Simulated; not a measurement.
Hf3Si (model structure, started from the A15 type, Pm-3n, No. 223, 8 atoms in the cell): properties by level of theory

```
level (code)         lattice parameter a (Å)  formation enthalpy (eV/atom)
-------------------  -----------------------  ----------------------------
PBE                               ?                        -0.226
PBEsol                        5.327                        -0.289
PBE-D3(BJ)                        ?                             ?
```

Question: Fill in the missing entries.

Answer: 
- PBE, lattice parameter a (Å): 5.399
- PBE-D3(BJ), lattice parameter a (Å): 5.339
- PBE-D3(BJ), formation enthalpy (eV/atom): -0.278

The program's density-functional and Hartree–Fock values are scalar-relativistic unless marked +SOC, with PAW data made under PBE.

The computed numbers hold no vibrational or temperature effects.

A model structure was made by putting elements into a prototype or built by hand; it is no filed structure, need not be a known phase, and can be a saddle point held by its symmetry.
